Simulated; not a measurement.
Substrate model: Si(100) 2x1 dimer surface, one row of 4 dimers, 5 layers, bottom layer H-capped and fixed, every top atom capped by H; cell 7.7 x 15.3 Å; about 5 Å thick over the host's atoms, 24 atoms held; the lower dihydride is canted and the layers over it are shifted sideways by a few tenths of an Å, alike in all states. Computed with PBE-D3(BJ) (plane waves to 420 eV, PAW). Sampling: 2x1x1 k points. The slab states were run without spin polarisation. Results hold for this slab, coverage and mesh. All energies are electronic energies at 0 K, without vibrations. Each state was relaxed from one prepared geometry.

One H2O a cell is brought to the surface left by an earlier step (SiH2Cl2 exchanges a ligand with a surface Si-H group and HCl forms), after HCl has left. Relaxed result near the molecule:

```
atom    x (Å)   y (Å)   z (Å)
------  -----  ------  ------
H(31)   4.623   4.460   9.006
Si(34)  4.078   8.307   7.589
H(61)   8.827   8.287   9.016
H(63)   4.639  12.142   9.002
Si(a0)  5.016   8.271   9.729
Cl(a2)  4.011   9.675  10.918
H(a3)   6.447   8.685   9.662
H(a4)   4.882   6.944  10.393
O(b0)   6.568   8.322  12.644
H(b1)   5.909   9.036  12.648
H(b2)   7.420   8.785  12.632
```

### Question
What is the adsorption energy against the free H2O and the slab before, and how much of it is dispersion?

### Answer
-0.14 eV (negative: bound); the D3 term gives -0.07 eV of it. Its closest contacts to the rest of the cell: H(b1)...Cl(a2) 2.65 Å, O(b0)...H(a3) 3.01 Å, H(b1)...H(a3) 3.05 Å.
